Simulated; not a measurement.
Take HgS in the zinc blende structure (space group F-43m, No. 216; a = 5.9918 Å) as the base. Axes: x, y, z lie along the cube axes.

Level of theory: PBE/PAW, without spin-orbit coupling.

Strains are applied to the cell and any free atomic positions relax; under biaxial strain the out-of-plane vector relaxes too.

One change was made to it. Results:

The shortest interatomic distance increases by 0.043 Å (2.595 Å → 2.638 Å); the energy goes up by 12 meV/atom; the pressure (mean of the normal stresses, compression positive) goes from zero to -2.2 GPa; the band gap stays zero.

Q: Which of these changes matches the shifts?
A) uniaxial strain ε_yy = +1.66 %
B) isotropic strain +4.97 %
C) biaxial strain −2.12 %, plane normal [111], relaxed out of plane
D) uniaxial strain ε_yy = +4.91 %

A: D, uniaxial strain ε_yy = +4.91 %. For comparison, the energy relative to the base in the other runs: biaxial strain −2.12 %, plane normal [111], relaxed out of plane gives +6.6 meV/atom; isotropic strain +4.97 % gives +78 meV/atom; uniaxial strain ε_yy = +1.66 % gives +1.4 meV/atom.

A case with no gap was solved on a k-mesh chosen for an insulator, which is coarse for it. Spin-orbit coupling, missing from the scalar runs, can matter with Hg. Stability against distortions was not tested. The final runs are not spin-polarised. The zero or small gap of HgS can change with the level of theory.
